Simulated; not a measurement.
Data:

```yaml
crystal:
  lattice:
    - [3.36182, 0.00000, 0.00000]
    - [0.00000, 5.02666, 0.00000]
    - [0.00000, 0.00000, 18.40063]
  atoms:
    - { symbol: Sn, position: [0.75000, 0.76765, 0.56378] }
    - { symbol: Sn, position: [0.25000, 0.26765, 0.43622] }
    - { symbol: O, position: [0.25000, 0.60695, 0.50473] }
    - { symbol: O, position: [0.75000, 0.10695, 0.49527] }
```

Computed with HSE06, rigid bands (plane waves, PAW, scalar-relativistic). How the cell was made: cell and atoms relaxed with PBE.

Q: Predict the hole conductivity mass (n e² τ/σ) at 300 K, by direction if it differs.

A: 1.11 (x), 1.67 (y) mₑ.

Q: What conductivity effective mass do dilute electrons have at 300 K?

A: 0.35 (x), 7.2 (y) mₑ.

Q: And the band gap?

A: 3.44 eV at this level.

Rigid bands, one relaxation time for all states, no polarons. Spin-orbit coupling is left out. Geometry: cell and atoms relaxed with PBE.
